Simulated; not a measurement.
AlSb under load (space group F-43m), r2SCAN with spin-orbit coupling, rigid bands run with an electronic-structure code. Condition of this run: hydrostatic pressure 5 GPa (the target of the relaxation). Band gap 1.18 eV, N_c = 4.25e19 cm⁻³ and N_v = 1.18e19 cm⁻³ at 300 K, conductivity masses of 0.354 mₑ (electrons) and 0.373 mₑ (holes). Take k_BT = 0.02585 eV.

What thermal injection velocity √(2k_BT/πm) limits a ballistic channel?

9.04e6 cm/s for electrons and 8.81e6 cm/s for holes, a ratio of √(m_h/m_e) = 1.03, for dilute carriers.

Find the intrinsic carrier density and the intrinsic Fermi level.

n_i = √(N_c N_v) exp(−E_g/2k_BT) = 2.24e19 × exp(−22.82) = 2.7e9 cm⁻³. The level lies (k_BT/2) ln(N_v/N_c) = -17 meV from mid-gap (positive towards the conduction band). Each 0.1 eV added to the gap lowers n_i by a factor of 6.9.

What built-in voltage has an abrupt junction with N_A = 1e16 and N_D = 1e17 cm⁻³, all dopants ionised?

V_bi = E_g/e − (k_BT/e) ln(N_c N_v/(N_A N_D)) = 1.18 − 0.02585 × 13.13 = 0.84 V, for the computed gap.

Rigid bands with the computed gap; masses take one relaxation time for all states.
